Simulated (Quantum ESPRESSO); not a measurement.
Output of a Quantum ESPRESSO run (abridged):

```
     Message from routine setup:
     using ibrav=0 with symmetry is DISCOURAGED, use correct ibrav instead
     G-vector sticks info
     --------------------
     sticks:   dense  smooth     PW     G-vecs:    dense   smooth      PW
     Sum        1765    1417    459                51567    36921    6815

     bravais-lattice index     =            0
     lattice parameter (alat)  =      10.3481  a.u.
     unit-cell volume          =     773.3353 (a.u.)^3
     number of atoms/cell      =            8
     number of atomic types    =            3
     number of electrons       =        76.00
     number of Kohn-Sham states=           46
     kinetic-energy cutoff     =      50.0000  Ry
     charge density cutoff     =     250.0000  Ry
     scf convergence threshold =      1.0E-10
     mixing beta               =       0.7000
     number of iterations used =            8  plain     mixing
     Exchange-correlation= SLA  PW   PSX  PSC
                           (   1   4  10   8   0   0   0)

     crystal axes: (cart. coord. in units of alat)
               a(1) = (  -0.520750   0.712550   0.470205 )
               a(2) = (   0.520750  -0.712550   0.470205 )
               a(3) = (   0.520750   0.712550  -0.470205 )

     reciprocal axes: (cart. coord. in units 2 pi/alat)
               b(1) = (  0.000000  0.701706  1.063367 )
               b(2) = (  0.960153  0.000000  1.063367 )
               b(3) = (  0.960153  0.701706  0.000000 )

     ./sn_pbesol_v1.4.uspp.F.UPF
     Pseudo is Ultrasoft + core correction, Zval = 14.0
     Using radial grid of  891 points,  6 beta functions with:
     Q(r) pseudized with  8 coefficients,  rinner =    1.350   1.350   1.350
                                                       1.350   1.350

     ./ge_pbesol_v1.4.uspp.F.UPF
     Pseudo is Ultrasoft + core correction, Zval = 14.0
     Using radial grid of  873 points,  6 beta functions with:
     Q(r) pseudized with  8 coefficients,  rinner =    1.400   1.400   1.400
                                                       1.400   1.400

     ./n_pbesol_v1.2.uspp.F.UPF
     Pseudo is Ultrasoft + core correction, Zval =  5.0
     Using radial grid of  729 points,  4 beta functions with:
     Q(r) pseudized with  8 coefficients,  rinner =    0.900   0.900   0.900

     atomic species   valence    mass     pseudopotential
     Sn               14.00   118.71000     Sn( 1.00)
     Ge               14.00    72.63000     Ge( 1.00)
     N                 5.00    14.00700     N ( 1.00)

      4 Sym. Ops. (no inversion) found ( 2 have fractional translation)

   Cartesian axes

     site n.     atom                  positions (alat units)
         1        Sn     tau(   1) = (   0.2603751   0.8813810   0.1871979  )
         2        Sn     tau(   2) = (   0.2603751  -0.1688315   0.6574025  )
         3        Ge     tau(   3) = (   0.2603751   0.1880846   0.2372465  )
         4        Ge     tau(   4) = (   0.2603751   0.5244650  -0.2329582  )
         5        N      tau(   5) = (   0.2603751   0.2078079  -0.0987054  )
         6        N      tau(   6) = (   0.2603751   0.5047416   0.3714993  )
         7        N      tau(   7) = (   0.5207502   0.0000000   0.3795680  )
         8        N      tau(   8) = (   0.0000000   0.0000000   0.3795680  )

     number of k points=    18  Fermi-Dirac smearing, width (Ry)=  0.0015
                       cart. coord. in units 2pi/alat
        k(    1) = (   0.0000000   0.0000000   0.0000000), wk =   0.0312500
        k(    2) = (   0.2400383   0.1754264   0.0000000), wk =   0.1250000
        k(    3) = (  -0.4800767  -0.3508528   0.0000000), wk =   0.0625000
   [... 15 lines left out ...]

     Dense  grid:    51567 G-vectors     FFT dimensions: (  54,  54,  54)

     Smooth grid:    36921 G-vectors     FFT dimensions: (  48,  48,  48)

     Initial potential from superposition of free atoms

     starting charge      73.9983, renormalised to      76.0000

     Self-consistent Calculation

     iteration #  1     ecut=    50.00 Ry     beta= 0.70
     Davidson diagonalization with overlap
     ethr =  1.00E-02,  avg # of iterations =  2.6

     total energy              =    -823.32041822 Ry
     estimated scf accuracy    <       2.65485763 Ry

     iteration #  2     ecut=    50.00 Ry     beta= 0.70
     Davidson diagonalization with overlap
     ethr =  3.49E-03,  avg # of iterations =  2.9

     total energy              =    -823.97348548 Ry
     estimated scf accuracy    <       2.93202299 Ry

     iteration #  3     ecut=    50.00 Ry     beta= 0.70
     Davidson diagonalization with overlap
     ethr =  3.49E-03,  avg # of iterations =  2.0

     total energy              =    -824.56142561 Ry
     estimated scf accuracy    <       0.06423912 Ry

   [... 7 blocks of this kind left out ...]

     iteration # 11     ecut=    50.00 Ry     beta= 0.70
     Davidson diagonalization with overlap
     ethr =  2.39E-11,  avg # of iterations =  4.0

     total energy              =    -824.57781089 Ry
     estimated scf accuracy    <          5.8E-10 Ry

     iteration # 12     ecut=    50.00 Ry     beta= 0.70
     Davidson diagonalization with overlap
     ethr =  7.59E-13,  avg # of iterations =  4.1

     End of self-consistent calculation

          k = 0.0000 0.0000 0.0000 (  4639 PWs)   bands (ev):

   -14.5286 -14.4928 -14.4823 -14.4332 -14.4299 -14.4291 -14.3814 -14.3702
   -14.3628 -14.3509 -10.4473 -10.4210 -10.4058 -10.3865 -10.3396 -10.3306
   -10.3298 -10.3060 -10.2902 -10.2524  -6.7602  -3.6516  -3.4011  -3.2345
     0.1935   2.4881   3.2952   4.5117   4.8869   5.5359   6.2194   6.3580
     6.6444   7.8654   8.5313   8.6397   9.4450   9.6438  11.8199  11.9229
    15.2497  15.4793  15.6736  15.7642  16.0728  16.7659

          k = 0.2400 0.1754 0.0000 (  4624 PWs)   bands (ev):

   -14.5289 -14.4913 -14.4772 -14.4395 -14.4311 -14.4292 -14.3804 -14.3678
   -14.3634 -14.3522 -10.4549 -10.4176 -10.4016 -10.3832 -10.3485 -10.3317
   -10.3159 -10.3079 -10.2919 -10.2538  -6.5023  -4.1115  -3.5531  -3.3553
     0.9463   2.3547   3.3987   4.2971   4.6270   5.5177   5.9507   6.5728
     7.5266   7.9964   8.3385   8.5733   8.9377   9.8903  11.9321  13.1052
    14.5204  14.6587  15.0284  15.8138  16.3968  16.7117

   [... 16 blocks of this kind left out ...]

     the Fermi energy is    11.0743 ev

!    total energy              =    -824.57781089 Ry
     estimated scf accuracy    <          8.5E-11 Ry
     smearing contrib. (-TS)   =      -0.00000000 Ry
     internal energy E=F+TS    =    -824.57781089 Ry

     The total energy is F=E-TS. E is the sum of the following terms:
     one-electron contribution =    -370.41941886 Ry
     hartree contribution      =     248.68855508 Ry
     xc contribution           =    -221.90854109 Ry
     ewald contribution        =    -480.93840602 Ry

     convergence has been achieved in  12 iterations

     Forces acting on atoms (cartesian axes, Ry/au):

     atom    1 type  1   force =     0.00000000   -0.00643971   -0.00327368
     atom    2 type  1   force =     0.00000000    0.00643971   -0.00327368
     atom    3 type  2   force =     0.00000000   -0.00051118    0.00214687
     atom    4 type  2   force =     0.00000000    0.00051118    0.00214687
     atom    5 type  3   force =     0.00000000    0.00051637   -0.00051211
     atom    6 type  3   force =     0.00000000   -0.00051637   -0.00051211
     atom    7 type  3   force =     0.00000000    0.00000000    0.00163892
     atom    8 type  3   force =    -0.00000000   -0.00000000    0.00163892

     Total force =     0.010979     Total SCF correction =     0.000019

          total   stress  (Ry/bohr**3)                   (kbar)     P=      -55.23
  -0.00036888  -0.00000000   0.00000000          -54.26       -0.00        0.00
  -0.00000000  -0.00038105   0.00000000           -0.00      -56.05        0.00
   0.00000000   0.00000000  -0.00037646            0.00        0.00      -55.38

   JOB DONE.
```

Question: Write an input that gives this output.

Answer: Other spellings and defaults could give the same log, and not every line can be read from it. The input that was run (DFT, PBEsol, plane waves, GBRV 1.5 ultrasoft (PBESOL) pseudopotentials):

```fortran
&CONTROL
   calculation = 'scf',
   outdir = './work',
   pseudo_dir = './',
   tprnfor = .true.,
   tstress = .true.,
/
&SYSTEM
   ibrav = 0,
   nat = 8,
   ntyp = 3,
   ecutwfc = 50,
   ecutrho = 250,
   occupations = 'smearing',
   smearing = 'fd',
   degauss = 0.00147,
/
&ELECTRONS
   conv_thr = 1.0d-10,
/
ATOMIC_SPECIES
Sn   118.7100  sn_pbesol_v1.4.uspp.F.UPF
Ge    72.6300  ge_pbesol_v1.4.uspp.F.UPF
N     14.0070  n_pbesol_v1.2.uspp.F.UPF
ATOMIC_POSITIONS {crystal}
Sn    0.8175300000    0.4490600000    0.8684700000
Sn    0.5805900000    0.9490600000    0.1315300000
Ge    0.3842600000    0.5022800000    0.3819800000
Ge    0.1203000000    0.0022800000    0.6180200000
N     0.0408600000    0.1450400000    0.3958200000
N     0.7492200000    0.6450400000    0.6041800000
N     0.4036200000    0.9036200000    0.5000000000
N     0.4036200000    0.4036200000    0.0000000000
K_POINTS {automatic}
4 4 4  0 0 0
CELL_PARAMETERS {bohr}
  -5.3887524656     7.3735034684     4.8657046202
   5.3887524656    -7.3735034684     4.8657046202
   5.3887524656     7.3735034684    -4.8657046202
```

The starting cell comes from a database of computed structures (which also holds hypothetical and non-ambient phases and stackings), without a prior relaxation at this level. With a pressure of about -6 GPa the cell is away from its equilibrium volume at this level.
